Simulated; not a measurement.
A self-consistent single point of MnO (R3m, 4 atoms in the cell) with the unnamed code.

Computed with PBE+U (plane waves, PAW; the unnamed code).

```
CELL_PARAMETERS angstrom
      4.41780     2.20890     2.20890
      2.20890     4.41780     2.20890
      2.20890     2.20890     4.41780
ATOMIC_POSITIONS crystal
  Mn 0.00327 0.00327 0.00327
  Mn 0.50000 0.50000 0.50000
  O  0.25000 0.25000 0.25000
  O  0.75000 0.75000 0.75000
```
Moments meant for the start (each program seeds them in its own way; μB, in the order of the atoms Mn Mn O O): 5.0 -5.0 0.0 0.0.

Reference input (self-consistent single point, DFT, PBE+U, plane waves, default PAW files): basis.ecutwfc = 30.9 Ry; kpoints.mp_grid.grid = 6 6 6; hamiltonian.xc = pbe; hamiltonian.pseudopotentials = {kind: paw} (the program's default PAW files); hamiltonian.hubbard.sites = [{species: Mn, l: d, u_eff: 3.9}] eV; magnetization.spin_polarized = true; scf.occupations.method = fermi_dirac; scf.occupations.width = 0.0007 Ry. This run's input differs from it in these lines:

Unnamed-code input:
```diff
@@ -12,3 +12,3 @@
 basis:
-  ecutwfc: 30.9 Ry
+  ecutwfc: 27.9 Ry
 kpoints:
```

Log, with long lists cut:

```
SCF iter   1: F=—  HF=-8932.655413 eV  |F-HF|=—  |Δ(HF+E_count)|=         —  Δρ=8.96e-2 (↑8.96e-2 ↓8.95e-2)  dr2=1.07e1  dr2_m=1.01e-1  M=0.000 μB ∫|m|=9.105 μB  β_m=1.00  ethr=3.10e-3  ⟨swp⟩=4.2  Hψ=7160  notcnv=0
all-band conjugate gradients solve this SCF's bands
preconditioner: auto → none
   [... lines left out ...]
SCF iter  10: F=—  HF=-8931.109094 eV  |F-HF|=—  |Δ(HF+E_count)|=   9.97e-6  Δρ=3.75e-5 (↑3.72e-5 ↓3.75e-5)  dr2=6.73e-7  dr2_m=3.75e-7  M=0.000 μB ∫|m|=9.430 μB  β_m=0.45  ethr=3.44e-8  ⟨swp⟩=2.1  Hψ=2583  notcnv=0  defer=287
SCF iter  11: F=-8931.109094 eV  HF=-8931.109094 eV  |F-HF|=1.90e-8  |Δ(HF+E_count)|=   1.37e-8  Δρ=7.76e-6 (↑7.34e-6 ↓7.76e-6)  dr2=1.23e-8  dr2_m=1.79e-8  M=0.000 μB ∫|m|=9.430 μB  ethr=2.38e-10  ⟨swp⟩=8.1  Hψ=9789  notcnv=0
SCF 1 converged in 11 iterations: F = -8931.109094 eV  dr2 = 1.23e-8
Magnetization: 0.0000 μB (21.0000 up, 21.0000 down)
Absolute magnetization: 9.4310 μB (∫|ρ↑−ρ↓|, with the PAW one-centre terms)
Spin contamination: 4.9229 ħ² per cell (⟨S²⟩ above its minimum at these occupations)
Per-site moments (μB) at R_I (Å): [(4.190532893920709, 0.899421713737509), (-4.215555107955812, 0.9111712500000001), (-0.005078083603835134, 0.9111712500000001), (0.005096922221104326, 0.899421713737509)]
Free energy (F): -8931.109094 eV
Internal energy: -8931.109094 eV  (E = F + TS)
E sigma→0 (E₀):  -8931.109094 eV
Fermi energy:    13.096074 eV
--- Forces (eV/Å), atoms counted from 1 ---
  atom   1  Mn    -0.33147046    -0.33147046    -0.33147046
  atom   2  Mn     0.20598884     0.20598884     0.20598884
   [... lines left out ...]
--- Stress (GPa, compression-positive) ---
        9.996831      -1.228529      -1.228529
       -1.228529       9.996831      -1.228529
       -1.228529      -1.228529       9.996831
  P = ⅓ Tr σ = 9.9968 GPa (99.968 kbar)
  The stress holds the Pulay correction. Without it, at fixed plane waves, as pw.x and ABINIT print it: P = 7.7303 GPa
Occupation matrices written to occupation_matrices
```

The run converged in 11 iterations. 

The starting cell has typed, rounded lattice constants, without a prior relaxation at this level. Its lattice was rescaled by up to half a per cent. One atom was moved a little off its site on purpose. The magnetic order is the one reached from the typed start; others were not searched systematically. With U or open f shells several self-consistent states can exist. The unnamed code's pressure includes its estimate of the finite-basis (Pulay) stress. Without the estimate this run gives 7.73 GPa. The cutoff lies below the one recommended for these files.

These are the values that this program gave, and no reference: magnets with a U can end in a higher state.
